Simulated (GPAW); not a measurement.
GPAW run on MoSi2 (I4mm, 3 atoms in the cell): self-consistent single point.

Method: PBE, GPAW PAW datasets PBE (gpaw-data 1.0.1) (plane waves; GPAW 25.7.0).

```yaml
crystal:
  lattice:
    - [-1.59698, 1.59698, 3.90537]
    - [1.59698, -1.59698, 3.90537]
    - [1.59698, 1.59698, -3.90537]
  atoms:
    - { symbol: Si, position: [0.67140, 0.67140, 0.00000] }
    - { symbol: Si, position: [0.33500, 0.33500, 0.00000] }
    - { symbol: Mo, position: [0.00000, 0.00000, 0.00000] }
```

Reference input (self-consistent single point, DFT PBE, plane waves, GPAW PAW datasets PBE (gpaw-data 1.0.1)): mode = pw; ecut = 600 eV; xc = PBE; kpts = 7 7 7; mesh shift (steps) = 0 0 0; occupations.name = methfessel-paxton; occupations.width = 0.1 eV; occupations.order = 0; nbands = -7; convergence.density = 1e-05 e/electron; symmetry.symmorphic = false; symmetry.tolerance = 0.0005. This run's input differs from it in these lines:

```diff
@@ -15,4 +15,4 @@
             xc='PBE',
-            kpts=(7, 7, 7),
-            occupations={'name': 'methfessel-paxton', 'width': 0.1, 'order': 0},
+            kpts=(13, 13, 13),
+            occupations={'name': 'methfessel-paxton', 'width': 0.02, 'order': 0},
             nbands=-7,
```

Log, with long lists cut:

```
     iter     time        total  log10-change:
                         energy   eigst   dens
iter:   1 --:--:--   -24.437976
iter:   2 --:--:--   -24.236872   -0.62  -1.11
iter:   3 --:--:--   -23.576725   -1.19  -1.14
iter:   4 --:--:--   -23.586282   -2.57  -1.28
iter:   5 --:--:--   -23.511840   -1.58  -1.34
iter:   6 --:--:--   -23.496135   -3.17  -2.04
iter:   7 --:--:--   -23.492379   -3.30  -2.27
iter:   8 --:--:--   -23.495215c  -3.81  -2.64
iter:   9 --:--:--   -23.492214c  -3.64  -2.57
iter:  10 --:--:--   -23.492198c  -4.64  -3.19
iter:  11 --:--:--   -23.492183c  -6.37  -3.49
iter:  12 --:--:--   -23.492173c  -5.82  -3.53
iter:  13 --:--:--   -23.492174c  -6.87  -3.91
iter:  14 --:--:--   -23.492173c  -8.41c -3.90
iter:  15 --:--:--   -23.492170c  -6.61  -3.92
iter:  16 --:--:--   -23.492171c  -7.69c -4.06
iter:  17 --:--:--   -23.492171c  -6.78  -4.11
iter:  18 --:--:--   -23.492170c  -6.93  -4.22
iter:  19 --:--:--   -23.492170c  -7.44c -4.40
iter:  20 --:--:--   -23.492170c  -8.94c -4.72
iter:  21 --:--:--   -23.492170c  -8.18c -4.80
iter:  22 --:--:--   -23.492170c  -9.47c -5.08c
Converged after 22 iterations.

Dipole moment: (-0.000000, -0.000000, 0.159670) |e|*Ang

Energy contributions relative to reference atoms: (reference = -125906.761132)

Kinetic:         +3.320333
Potential:       -3.438556
External:        +0.000000
XC:             -23.074217
Entropy (-ST):   -0.000108
Local:           -0.299677
SIC:             +0.000000
--------------------------
Free energy:    -23.492224
Extrapolated:   -23.492170

Showing only first 2 kpts
 Kpt  Band  Eigenvalues  Occupancy
  0     9      9.55728    2.00000
  0    10     12.68915    0.00000
  0    11     15.30774    0.00000
  0    12     15.35010    0.00000

  1     9     10.21475    2.00000
  1    10     12.04044    2.00000
  1    11     14.85847    0.00000
  1    12     15.65013    0.00000

Fermi level: 12.31877

No gap
No difference between direct/indirect transitions
Energy (eV): -23.49217

Forces in eV/Ang:
  0 Si   -0.00000   -0.00000   -0.61308
  1 Si    0.00000    0.00000    0.25274
  2 Mo    0.00000   -0.00000    0.36049

Stress tensor:
    -0.029826    -0.000000     0.000000
    -0.000000    -0.029826    -0.000000
     0.000000    -0.000000    -0.037106
Stress (GPa, Voigt): [-4.7787 -4.7787 -5.9451 -0.      0.     -0.    ]
```

The run converged in 22 iterations. GPAW prints stress with tension positive. Against the reference run the free energy hardly moves (within 1 meV/atom), the pressure moves little (5.16 to 5.17 GPa) and the largest force goes from 0.638 to 0.613 eV/Å.

The starting cell has typed, rounded lattice constants, without a prior relaxation at this level. Its lattice was rescaled by up to half a per cent. One atom was moved a little off its site on purpose. Spin polarisation is off. With a pressure of about 5 GPa the cell is away from its equilibrium volume at this level.

Cost on one core of a shared machine: roughly 2 min.
